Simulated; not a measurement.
Results of PBE (plane waves, PAW) for L1₂ (Cu3Au-type) Pt3Co.

Settings: plane-wave cutoff 520 eV, 14×14×14 k mesh, Fermi–Dirac smearing 0.05 eV, spin-polarised with parallel moments, scalar-relativistic PAW data made under PBE.

The cell has the measured lattice: a = b = c = 3.831 Å, α = β = γ = 90.00°.

Problem. What does this level give for the magnetic moment (largest site, within a sphere)?

Solution. 
magnetic moment (largest site, within a sphere): 1.93 μB

The run finds no gap.

Note: cell and atoms aren't relaxed at this level (pressure 10.6 GPa).

Moments are spin moments.

Spin–orbit coupling is not included.

Computing time: very roughly 90 core-seconds.
